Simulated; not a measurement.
**Worked sum: energy of one form of C over another**

We look at the energy of one form of C over another. The value is E(A) − E(B), in meV per atom.

A: C (Fm-3m), 22 atoms in the cell; this is a structure built by hand that this text hasn't matched to a measured one.
```xyz
22
Lattice="0.0000 4.5860 4.5860 4.5860 0.0000 4.5860 4.5860 4.5860 0.0000" Properties=species:S:1:pos:R:3 pbc="T T T"
C      2.2930     2.2930     2.2930
C      6.8790     6.8790     6.8790
C      3.1941     3.1941     3.1941
C      3.1941     5.9779     5.9779
C      5.9779     5.9779     3.1941
C      5.9779     3.1941     5.9779
C      5.9779     3.1941     3.1941
C      5.9779     5.9779     5.9779
C      3.1941     3.1941     5.9779
C      3.1941     5.9779     3.1941
C      2.7696     4.5860     2.7696
C      2.7696     4.5860     6.4025
C      6.4025     4.5860     2.7696
C      6.4025     4.5860     6.4025
C      2.7696     2.7696     4.5860
C      6.4025     2.7696     4.5860
C      2.7696     6.4025     4.5860
C      6.4025     6.4025     4.5860
C      4.5860     2.7696     2.7696
C      4.5860     6.4025     2.7696
C      4.5860     2.7696     6.4025
C      4.5860     6.4025     6.4025
```

B: C (graphite, P6₃/mmc), 4 atoms in the cell. Conventional cell: a = b = 2.465 Å, c = 6.742 Å, α = β = 90.00°, γ = 120.00°.

The program with PAW potentials; structures come from PBE+D3(BJ) relaxations, nuclei static, no net charge. The program runs with its default PAW set. Other levels take these structures. The lattices are those relaxed with PBE+D3(BJ), so at other levels the solids can be strained. Larger cells are relaxed from a start prepared with the learned potential CHGNet, on a coarser mesh till forces fall under 0.03 eV/Å, which some starts already meet. A dispersion term (D3(BJ), or D4 for r2SCAN) was computed beside these levels and is taken off wherever the name lacks it. No phonons were computed, so the higher form may be unstable once its symmetry is let go.

Total energies of the cells in eV, at zero smearing width. They compare only within one column; the weights balance every element.

| cell | atoms | weight | PBE |
|---|---|---|---|
| A: C (Fm-3m) | 22 | +1 | -5511.98743 |
| B: C (graphite) | 4 | −11/2 | -1003.71719 |

PBE: (-5511.98743) − 11/2 × (-1003.71719) = 8.457 eV; dividing by 22 atoms gives 384 meV/atom.

What follows from the PBE value: Against the thermal energy at 300 K, k_BT = 25.9 meV, the difference of 384.4 meV per atom is 15 k_BT. To turn the order at 1000 K, where k_BT = 86.2 meV, the higher one would need 4.5 k_B per atom more entropy.
